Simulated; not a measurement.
The (001) surface of anatase TiO2 in its 1x1 cell (cut with top plane Ti, bottom plane Ti), relaxed from an ideal cut (the real face may reconstruct), outermost plane spacing 0.42 Å in the ideal cut (one of several cuts of this face), with 1 Ti a cell over the bulk's ratio (in the relaxation O ended outermost)

The numbers are results of PBE (plane waves to 420 eV, PAW), not measurements.

Model: 16-atom slab, O10Ti6, 12.1 Å thick at the start, 7x7x1 mesh, Fermi-Dirac 0.025 eV, dipole correction, all atoms relaxed; symmetry of the start imposed; no spin (no spin-polarised run to compare, though such a face may carry moments), no spin-orbit, no U. The slab shows no gap over 0.04 eV on its mesh.

| Item | Value |
|---|---|
| work function of the top face | 2.81 eV |
| ionisation potential (bulk valence edge below the top vacuum level) | 5.94 eV |
| energy released by relaxation | 0.83 eV |
| cost | around 6 core-minutes (rough) |
